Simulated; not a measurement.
## Cs2AgBiBr6: strain along the normal

Cs2AgBiBr6 (Fm-3m, 35.005 Å³/atom and stress up to 0.01 GPa in the relaxed cell) under an equal strain ε in the (001) plane with the normal axis free, as in a coherent film. PBEsol in a plane-wave DFT program (PAW, default set), 420 eV, 5×5×5 Γ-centred mesh, Fermi-Dirac smearing 0.05 eV; ions are relaxed, or left where forces stay under 0.02 eV/Å, within the symmetry of each cell.

Here s stands for strain and y for normal strain.

```
strain (%)  normal strain (%)
----------  -----------------
-3.00                       ?
-1.50                    1.16
-0.75                    0.57
0.00                     0.00
0.75                    -0.55
1.50                    -1.08
```

Taking a straight line for y over the 5 complete rows: Means: s 0, y 0.020. About the means, the sum of products is -4.2000 and the sum of squares of s is 5.6250; the slope is their ratio. Least squares gives y = 0.020 - 0.7467·s. Residuals (row less fit): 0.020, -0.010, -0.020, -0.010, 0.020; standard error 0.022 (degrees of freedom: 3). The slope, -0.747 ± 0.009, is the elastic response of the normal axis, −2C12/C11 for this plane.

### Question
Predict the withheld y at s = -3.00 from the fit, and compare with the calculation.

### Answer
y = 0.020 - 0.7467 × (-3.00) = 2.260%. The calculation gives 2.41%, 0.150% above the prediction (4.3 % of the range of y with this row counted in). The row lies outside the fitted rows, so this is an extrapolation. From the scatter of the fitted rows alone, a prediction at this place has a standard error of 0.036%, so the miss is 4.2 times that.

A polynomial of degree 2 through the 8 other runs of the series gives 2.42 there, so most of the miss is curvature that the fit leaves out. The primitive cell can neither tilt nor turn polar against its symmetry, as such crystals can under strain. The start is a measured cell from the literature; how it stands against other phases or cation orders wasn't checked. Spin-orbit coupling is left out, which can shift these values for the heavy elements here. Rows are the converged runs of the series near zero and its far end; series whose fitted rows scatter by over a few per cent of the range, as at a crossing or softening among them, aren't shown in this form, nor equations of state whose B0' disagrees with the runs' pressures. Most that stay on the fit to the last digits aren't either.
